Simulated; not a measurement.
Electronic density of states of amorphous alumina (Al₃₂O₄₈), density 3.00 g/cm³, on a 2×2×2 Γ-centred mesh with a Gaussian width of 0.1 eV; energies count from the Fermi level, whose place inside the gap is arbitrary. Cell and mesh are small, so fine structure isn't converged. Method: PBE, scalar-relativistic without spin-orbit coupling (plane waves to 420 eV, PAW). Sampling: a 2×2×2 Γ-centred mesh; Fermi-Dirac width 0.02 eV; no spin polarisation. At PBE the levels at the filled edge of the gap are localised (band-tail or defect states), and the nearest spread-out levels lie 3.8 eV apart at the zone centre.

The cell was made by melting and quenching with the CHGNet potential and then relaxed with DFT. O atoms were pushed apart under 1.9 Å during the dynamics, to hinder bonds among them. The hot cell started wider than the set density and was brought back towards it in steps. It is the lowest in DFT energy of 2 quenches. It is a model cell: composition and starting density were chosen by hand, and all elements were melted together. No dispersion term was used. A short ab initio anneal came between quench and relaxation. Its density started from a set value of 3.05 and ended at 3.00 g/cm³. The quench (nominally 83 K/ps over its main leg) was far faster than any real one, so the model tends to hold more defects than a real film. Values belong to this one cell and scatter from quench to quench. The volume was free in the relaxation, at fixed shape. Stress components on the final sampling reach 4.1 GPa.

(E - EF (eV), states/(eV atom)): (-12.00, 0.00); (-11.90, 0.00); (-11.80, 0.00); (-11.70, 0.00); (-11.60, 0.00); (-11.50, 0.00); (-11.40, 0.00); (-11.30, 0.00); (-11.20, 0.00); (-11.10, 0.00); (-11.00, 0.00); (-10.90, 0.00); (-10.80, 0.00); (-10.70, 0.00); (-10.60, 0.00); (-10.50, 0.00); (-10.40, 0.00); (-10.30, 0.00); (-10.20, 0.00); (-10.10, 0.00); (-10.00, 0.00); (-9.90, 0.00); (-9.80, 0.00); (-9.70, 0.00); (-9.60, 0.00); (-9.50, 0.00); (-9.40, 0.00); (-9.30, 0.00); (-9.20, 0.00); (-9.10, 0.00); (-9.00, 0.00); (-8.90, 0.00); (-8.80, 0.00); (-8.70, 0.00); (-8.60, 0.03); (-8.50, 0.11); (-8.40, 0.17); (-8.30, 0.24); (-8.20, 0.31); (-8.10, 0.36); (-8.00, 0.37); (-7.90, 0.31); (-7.80, 0.33); (-7.70, 0.35); (-7.60, 0.36); (-7.50, 0.37); (-7.40, 0.38); (-7.30, 0.44); (-7.20, 0.44); (-7.10, 0.41); (-7.00, 0.44); (-6.90, 0.48); (-6.80, 0.47); (-6.70, 0.45); (-6.60, 0.41); (-6.50, 0.46); (-6.40, 0.51); (-6.30, 0.48); (-6.20, 0.49); (-6.10, 0.52); (-6.00, 0.56); (-5.90, 0.55); (-5.80, 0.55); (-5.70, 0.56); (-5.60, 0.55); (-5.50, 0.56); (-5.40, 0.62); (-5.30, 0.62); (-5.20, 0.59); (-5.10, 0.56); (-5.00, 0.57); (-4.90, 0.61); (-4.80, 0.64); (-4.70, 0.66); (-4.60, 0.66); (-4.50, 0.68); (-4.40, 0.69); (-4.30, 0.70); (-4.20, 0.71); (-4.10, 0.75); (-4.00, 0.75); (-3.90, 0.68); (-3.80, 0.69); (-3.70, 0.73); (-3.60, 0.70); (-3.50, 0.71); (-3.40, 0.70); (-3.30, 0.70); (-3.20, 0.73); (-3.10, 0.74); (-3.00, 0.70); (-2.90, 0.64); (-2.80, 0.55); (-2.70, 0.49); (-2.60, 0.50); (-2.50, 0.54); (-2.40, 0.58); (-2.30, 0.56); (-2.20, 0.54); (-2.10, 0.49); (-2.00, 0.34); (-1.90, 0.25); (-1.80, 0.28); (-1.70, 0.25); (-1.60, 0.10); (-1.50, 0.01); (-1.40, 0.00); (-1.30, 0.00); (-1.20, 0.00); (-1.10, 0.00); (-1.00, 0.00); (-0.90, 0.00); (-0.80, 0.00); (-0.70, 0.00); (-0.60, 0.00); (-0.50, 0.00); (-0.40, 0.00); (-0.30, 0.00); (-0.20, 0.00); (-0.10, 0.00); (0.00, 0.00); (0.10, 0.00); (0.20, 0.00); (0.30, 0.00); (0.40, 0.00); (0.50, 0.00); (0.60, 0.00); (0.70, 0.00); (0.80, 0.00); (0.90, 0.00); (1.00, 0.00); (1.10, 0.00); (1.20, 0.00); (1.30, 0.00); (1.40, 0.00); (1.50, 0.00); (1.60, 0.02); (1.70, 0.01); (1.80, 0.00); (1.90, 0.00); (2.00, 0.00); (2.10, 0.00); (2.20, 0.01); (2.30, 0.03); (2.40, 0.04); (2.50, 0.04); (2.60, 0.04); (2.70, 0.04); (2.80, 0.05); (2.90, 0.05); (3.00, 0.06); (3.10, 0.07); (3.20, 0.05); (3.30, 0.07); (3.40, 0.09); (3.50, 0.06); (3.60, 0.04); (3.70, 0.07); (3.80, 0.09); (3.90, 0.10); (4.00, 0.13); (4.10, 0.17); (4.20, 0.16); (4.30, 0.14); (4.40, 0.14); (4.50, 0.17); (4.60, 0.21); (4.70, 0.23); (4.80, 0.19); (4.90, 0.19); (5.00, 0.26); (5.10, 0.24); (5.20, 0.24); (5.30, 0.30); (5.40, 0.32); (5.50, 0.31); (5.60, 0.36); (5.70, 0.36); (5.80, 0.30); (5.90, 0.30); (6.00, 0.33); (6.10, 0.33); (6.20, 0.31); (6.30, 0.37)

The level gap on this mesh is 3.28 eV; the broadening fills part of it in the curve.
